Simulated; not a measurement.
Base system: KF in the rock salt structure (space group Fm-3m, No. 225).

```
CELL_PARAMETERS angstrom
      0.00000     2.71037     2.71037
      2.71037     0.00000     2.71037
      2.71037     2.71037     0.00000
ATOMIC_POSITIONS crystal
  K  0.00000 0.00000 0.00000
  F  0.50000 0.50000 0.50000
```

Cartesian axes are those of the cell as printed.

Computed with DFT with PBE, PAW potentials and a 420 eV plane-wave cutoff, scalar-relativistic without spin-orbit coupling.

Now apply this change: an isotropic linear strain of +1.00 %; the atoms relax in the strained cell.

Question: Predict the stress tensor and what it implies for the stiffness.

Answer: Stress of the strained cell less that of the base (GPa, compression positive):
```
  -0.81    0.00    0.00
   0.00   -0.81    0.00
   0.00    0.00   -0.81
```

Then B = −ΔP/(ΔV/V₀) with ΔV/V₀ = 0.0303 gives secant stiffness values (nonlinear terms included at this strain): B ≈ 27 GPa.

Whether these cells are dynamically stable was not tested.
